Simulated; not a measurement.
A bare Na wire along [100], 9 atoms a period, stretched and compressed along its axis from its relaxed period of 3.880 Å, atoms relaxed at each length.

Computed with PBE (plane waves to 420 eV, PAW). Mesh 1×1×16. No spin polarisation. One-dimensional cell, images about 11 Å apart. An idealised model, cut from the bulk lattice. It keeps the symmetry and period of its start, so it need not be a minimum against all distortions. Buckling under compression is shut out by symmetry and the short period. Energies are free energies at a Fermi–Dirac width of 0.05 eV, from the unstrained cell.

| strain (%) | energy (meV a period) | axial force (nN) |
|---|---|---|
| -3.0 | +14 | -0.39 |
| -1.5 | +4 | -0.23 |
| 0.0 | 0 | -0.01 |
| +1.5 | +3 | +0.19 |
| +3.0 | +12 | +0.33 |
| +6.0 | +46 | +0.56 |

The slope of the force at zero strain is 14 nN.
